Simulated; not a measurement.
Given:

```
CELL_PARAMETERS angstrom
      4.55980     0.00000     0.00000
     -2.27990     3.94890     0.00000
      0.00000     0.00000    14.12771
ATOMIC_POSITIONS crystal
  I  0.00000 0.00000 0.99985
  Pb 0.33333 0.66667 0.86667
  I  0.66667 0.33333 0.73341
  I  0.00000 0.00000 0.49985
  Pb 0.66667 0.33333 0.36667
  I  0.33333 0.66667 0.23341
```

No spin polarisation.

The values are results of r2SCAN+rVV10 (plane waves to 500 eV, PAW, no SOC), not measurements. Settings: 8×8×3 k-points, 0.05 eV Fermi–Dirac smearing.

### Question
Predict the band gap and gap character.

### Answer
* **Band gap**: 2.59 eV
* **Gap character (in this cell's own zone, which can be folded)**: direct at Γ

Spin-orbit coupling is missing from the scalar runs, and it is large for I and Pb. Gaps are Kohn–Sham eigenvalue differences; semilocal functionals usually give less than the measured gap. Relaxations keep the symmetry of their start, so a distortion to a lower symmetry or another phase is not found.

The program is a quantum-chemistry and plane-wave code.
